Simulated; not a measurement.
Reference: ZrO$_{2}$ (P4_2/nmc), PBEsol with spin-orbit coupling, rigid bands (plane waves, PAW); axes and stresses refer to this cell.

```yaml
crystal:
  lattice:
    - [3.58446, 0.00000, 0.00000]
    - [0.00000, 3.58446, 0.00000]
    - [0.00000, 0.00000, 5.17721]
  atoms:
    - { symbol: Zr, position: [0.00000, 0.00000, 0.00000] }
    - { symbol: Zr, position: [0.50000, 0.50000, 0.50000] }
    - { symbol: O, position: [0.00000, 0.50000, 0.29854] }
    - { symbol: O, position: [0.00000, 0.50000, 0.79854] }
    - { symbol: O, position: [0.50000, 0.00000, 0.20146] }
    - { symbol: O, position: [0.50000, 0.00000, 0.70146] }
```

The electron mass along x is 0.62 mₑ, the electron conductivity mass comes out as 0.82 mₑ and the electron mass along z comes out as 2.2 mₑ.

```tsv
Change	electron mass along x	electron conductivity mass	electron mass along z
hydrostatic pressure -2 GPa	?	?	2.3 mₑ
hydrostatic pressure 10 GPa	0.59 mₑ	0.78 mₑ	2.1 mₑ
hydrostatic pressure 2 GPa	0.61 mₑ	0.81 mₑ	2.2 mₑ
```

Question: Complete the blanks.

Answer: 
- hydrostatic pressure -2 GPa, electron mass along x: 0.62 mₑ
- hydrostatic pressure -2 GPa, electron conductivity mass: 0.82 mₑ

Masses are for dilute carriers at 300 K, harmonic means over directions unless an axis is named. Stresses and pressures are the targets of the relaxation.  The structure type is held under load, also where the real crystal would transform.

ZrO2 (P4_2/nmc) is not the form stable at room temperature and pressure; it is a metastable, high-pressure, high- or low-temperature or hypothetical form.
